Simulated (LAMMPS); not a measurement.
An MD run on 360 Pt atoms arriving one at a time, 3 ps apart with 0.2 eV each, on 1068 Å² of the (001) face of Cu (fcc) held at 270 K.

Method: classical MD, pair style eam, the elements' _u3.eam files (universal-3 set of Foiles, Baskes and Daw), run in LAMMPS.

```yaml
crystalline_share_of_the_atoms_inside_the_film: 1.0
mean_coordination_inside_the_film: 11.8
mean_height_of_the_film: 5.0 Å
rms_roughness: 0.89 Å
share_of_arrivals_that_stuck: 360 of 360
share_of_arrivals_found_in_the_old_top_layer_of_the_substrate: 32 of 360
substrate_atoms_found_in_the_film: 32
film_grown: crystalline
cost: roughly 15 core-minutes
```

Potential: the _u3.eam files of the LAMMPS distribution; the Cu file's header cites Foiles et al, Phys Rev B, 33, 7983 (1986).

Caution: growth rates of MD are many orders above those of real deposition.
